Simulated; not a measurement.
Defect: F vacancy in ZnF2 (P4_2/mnm), charge state +1. The step: one F atom jumps into the vacancy from a nearby F site; the atom moves 2.73 Å along (-0.10, -0.47, -0.47) of the unit cell; the moving atom starts with neighbours F at 2.60; Zn at 2.02, Zn at 2.10, Zn at 2.11 Å and ends with Zn at 2.02, Zn at 2.09, Zn at 2.13 Å. A PBE band (plane-wave PAW, the Γ point alone, 72 host sites, 51 SCF runs with any check of the saddle's order, static, no finite-size correction) gives a forward barrier of 0.53 eV. The program found a first-order saddle point. The charge state is imposed; whether it is stable for some Fermi level was not computed. Forms of the defect that were not tried may lie lower.

Single points at the band's start and saddle point can refine it. Rough cost of one point, in units of the band's mean SCF on the same machine:

```json
[
 {"Level": "PBE, a 2×2×2 k-point mesh shifted by half a step", "Cost of one point": "about 9"},
 {"Level": "r2SCAN at 500 eV, the Γ point alone", "Cost of one point": "about 3"}
]
```

Which of these move the barrier by more than 0.1 eV, and how far does each move it?

Not one does. PBE, a 2×2×2 k-point mesh shifted by half a step: 0.00 eV; r2SCAN at 500 eV, the Γ point alone: +0.07 eV. Each functional is compared with PBE at the same k-points.

The program is an electronic-structure code.
